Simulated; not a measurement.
## Smallest direct gap on the k points sampled of BiVO₄ (I4₁/amd, No. 141, 12 atoms in the cell; start mp-545850; a measured phase of this formula has another space group) at several levels of theory

No measured value is used here.

```csv
level (code),value (eV),cell (Å³/atom)
LDA,___,13.82
PBEsol,2.55,14.24
r²SCAN,2.89,14.31
r²SCAN+rVV10,2.82,14.17
dielectric-dependent PBEsol hybrid,3.80,14.24
HSE06,___,14.24
PBE0,4.43,14.24
```

Task: Fill in the missing entries.

Result: 
- LDA, value (eV): 2.44
- HSE06, value (eV): 3.72

Computed values are for a static lattice. Spin–orbit coupling is included only where a level's name says +SOC; with heavier elements it mostly lowers gaps and can invert bands.  The dielectric-dependent PBEsol hybrid took an exact-exchange fraction of 0.173 (1/ε∞ as computed). Values are at the level's own equilibrium cell; dielectric-dependent PBEsol hybrid at the PBEsol cell; HSE06 at the PBEsol cell; PBE0 at the PBEsol cell. Cutoffs and k meshes differ between the levels. The program's density-functional and Hartree–Fock values are scalar-relativistic unless marked +SOC, with PAW data made under PBE.

A start named mp-… is a Materials Project structure, which need not be a measured phase.
